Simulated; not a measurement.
Input and output of a self-consistent single point for Cs2GeSe3 (C2/m, 12 atoms in the cell).

Level of theory: HSE06 (plane waves, PAW).

```
Cs2GeSe3
1.0
    7.11063    -3.69657     0.00000
    7.11063     3.69657     0.00000
   -5.85615     0.00000     8.49310
Cs Ge Se
4 2 6
Direct
  0.41660   0.41660   0.13765
  0.58340   0.58340   0.86235
  0.19627   0.19627   0.31979
  0.80373   0.80373   0.68021
  0.88401   0.88401   0.31893
  0.11599   0.11599   0.68107
  0.89048   0.89048   0.10444
  0.10952   0.10952   0.89556
  0.70829   0.70829   0.27474
  0.29171   0.29171   0.72526
  0.76184   0.23816   0.50000
  0.23816   0.76184   0.50000
```

Reference input (self-consistent single point, DFT, HSE06, plane waves, default PAW files made with PBE): basis.ecutwfc = 420 eV; kpoints.mp_grid.grid = 2 2 1; kpoints.mp_grid.shift = 0.5 0.5 0.5; hamiltonian.xc = hse06; hamiltonian.pseudopotentials = {kind: paw} (the program's default PAW files); scf.occupations.method = gaussian; scf.occupations.width = 0.02 eV. This run's input differs from it in these lines:

```diff
@@ -33,2 +33,3 @@
     width: 0.02 eV
+  algorithm: direct_min
 output:
```

The program printed (abridged):

```
Error: scf.algorithm: direct_min / scf.convergence.dm_fallback with hamiltonian.xc: <hybrid> without scf.eigensolver.kind.support_functions — direct minimisation on plane waves has no term of exact exchange; use an LDA or a GGA, or take scf.algorithm: direct_min and scf.convergence.dm_fallback out of the deck
```

The program stopped before any SCF iteration. 

The starting cell comes from a database of computed structures (which also holds hypothetical and non-ambient phases and stackings), without a prior relaxation at this level. Its lattice was rescaled by a random factor within 2.5 % of one.

Keys are those of the program.
